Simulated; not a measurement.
**The (0001) surface of bulk 2H MoS2 in its 1x1 cell (cut with top plane S, bottom plane S), outermost plane spacing 1.57 Å in the ideal cut**

All values below come from PBE with D3(BJ) dispersion (plane waves to 420 eV, PAW).

Slab: 9 atoms, Mo3S6, 15.2 Å thick at the start; k 9x9x1, smearing 0.025 eV, dipole-corrected; all atoms relaxed; start symmetry kept, larger cells not searched; no spin, no spin-orbit, no U.

```yaml
surface energy (mean of both faces): 0.28 J/m²
surface_energy_before_relaxation: 0.28 J/m²
gap_of_the_slab_on_its_k_mesh: 1.09 eV
highest_filled_level_below_the_top_vacuum_level: 5.31 eV
energy_released_by_relaxation: 0.000 eV
cost: around 70 core-seconds (rough)
```
